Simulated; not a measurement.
The reference is MgO in the rock salt structure (space group Fm-3m, No. 225; a = 4.1592 Å). Axes: x, y, z lie along the cube axes.

Computed with DFT with LDA, PAW potentials and a 420 eV plane-wave cutoff, scalar-relativistic without spin-orbit coupling.

Base values:

| Quantity | Value |
|---|---|
| Electron mass | 0.36 mₑ (at Γ) |
| Shortest interatomic distance | 2.080 Å |
| Valence-band top at Γ | 0.00, 0.00, 0.00 eV |
| Pressure | -0.1 kbar |

Perturbation: uniaxial strain ε_zz = −1.50 %, all other strain components held at zero; the atoms relax in the strained cell.

Problem. What does the calculation give for the electron mass after the change?

Solution. The electron mass goes from 0.36 mₑ (at Γ) to 0.36 mₑ across z and 0.38 mₑ along z (still at Γ).

Problem. Estimate the effect on the valence-band top at Γ.

Solution. The valence-band top at Γ (three highest levels, from the VBM) goes from 0.00, 0.00, 0.00 eV to 0.00, 0.00, -0.03 eV.

Problem. Predict the new pressure.

Solution. The pressure (mean of the normal stresses, compression positive) grows by 27.8 kbar to 27.7 kbar.

The levels and masses belong to the bands next to the band gap. Effective masses come from finite differences of ±0.01 Å⁻¹. Stability against distortions was not tested.
